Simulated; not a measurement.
# KNbO3: pressure series

Base system: KNbO$_{3}$ (space group P4mm, No. 99; a = 3.975 Å, c = 4.108 Å).

Cell and atoms are relaxed at each pressure.

Method: r2SCAN, PAW, 500 eV (scalar-relativistic without spin-orbit coupling).

Candidates:
(a) pressure 2.1 GPa
(b) pressure −1 GPa
(c) pressure −2 GPa
(d) pressure 4.5 GPa

Before the change:

| Quantity | Result |
|---|---|
| c/a ratio | 1.033 |

Q: Order them by c/a ratio, highest first.

A: (c) pressure −2 GPa (1.048), (b) pressure −1 GPa (1.039), (a) pressure 2.1 GPa (1.024), (d) pressure 4.5 GPa (1.018)

Load acts through the strain it causes; cell and atoms are relaxed under it. Whether these cells are dynamically stable was not tested. This is not the structure that KNbO3 has at room temperature and ambient pressure.
